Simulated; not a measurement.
## Response to strain in ZnSiP2

The reference is ZnSiP₂ in the chalcopyrite structure (space group I-42d, No. 122).

```
ZnSiP2
1.0
   -2.70935     2.70935     5.26972
    2.70935    -2.70935     5.26972
    2.70935     2.70935    -5.26972
Zn Si P
2 2 4
Direct
  0.75000   0.25000   0.50000
  0.00000   0.00000   0.00000
  0.25000   0.75000   0.50000
  0.50000   0.50000   0.00000
  0.14230   0.12500   0.51730
  0.60770   0.62500   0.48270
  0.37500   0.85770   0.98270
  0.87500   0.39230   0.01730
```

Cartesian axes are those of the cell as printed.

Strains are applied to the cell and any free atomic positions relax; under biaxial strain the out-of-plane vector relaxes too.

Method: PBE (plane waves to 420 eV, PAW, no SOC).

Notes on the quantities. energy relative to the base: free energy F.

```tsv
variant	volume per atom	gap character	band gap	energy relative to the base
base	19.34 Å³	direct at Γ	1.36 eV	0 meV/atom
biaxial strain −3.69 %, plane normal [001], relaxed out of plane	18.53 Å³	indirect, Γ → M–S (33 % along)	1.21 eV	+24 meV/atom
biaxial strain −2.84 %, plane normal [001], relaxed out of plane	18.72 Å³	indirect, Γ → M–S (33 % along)	1.29 eV	+14 meV/atom
biaxial strain −2.41 %, plane normal [001], relaxed out of plane	18.82 Å³	indirect, Γ → M–S (33 % along)	1.33 eV	+10 meV/atom
biaxial strain +0.54 %, plane normal [001], relaxed out of plane	19.45 Å³	direct at Γ	1.30 eV	+0.5 meV/atom
isotropic strain −5.30 %	16.43 Å³	direct at Γ	0.93 eV	+155 meV/atom
isotropic strain +1.71 %	20.35 Å³	direct at Γ	[?]	[?]
uniaxial strain ε_yy = +2.13 %	19.75 Å³	direct at Γ	1.34 eV	+3.6 meV/atom
tensor shear ε_xz = +0.98 %	19.34 Å³	direct at Γ	1.32 eV	+1.6 meV/atom
```

Some entries are withheld; estimate them.


- isotropic strain +1.71 %, band gap: 1.47 eV
- isotropic strain +1.71 %, energy relative to the base: +13 meV/atom

Semilocal Kohn–Sham gaps tend to fall short of experiment. Whether these cells are dynamically stable was not tested. k-point labels follow each cell's own Brillouin zone.

The program is a quantum-chemistry and plane-wave code.
